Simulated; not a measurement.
Phonon-limited resistivity of Li3Pt (Fm-3m) against temperature in μΩ·cm, PBEsol, DFPT electron-phonon coupling, linearised Boltzmann equation, harmonic crystal at a fixed cell.

```
T         ρ
-----  ----
50 K   1.23
77 K    2.3
100 K   3.2
150 K   5.6
200 K     …
250 K     …
273 K     …
300 K  13.0
350 K  15.5
```

Task: Some entries are withheld; supply them.

Result: 
- 200 K, ρ: 8.1
- 250 K, ρ: 10.6
- 273 K, ρ: 11.7

A metal at this level (no band gap). Only scattering by harmonic phonons is included (no impurities, grain boundaries, electron-electron scattering or thermal expansion). Spin-orbit coupling is left out, which matters with elements this heavy. Halving the electron mesh (24x24x24) moves the resistivity by up to 8 %. Smearing 0.20 eV; phonons on a 4x4x4 q mesh, which this run doesn't test and which matters most at low temperature.

Computed structure with no diffraction record at hand here (it may be known, metastable or hypothetical): Li3Pt (Fm-3m).
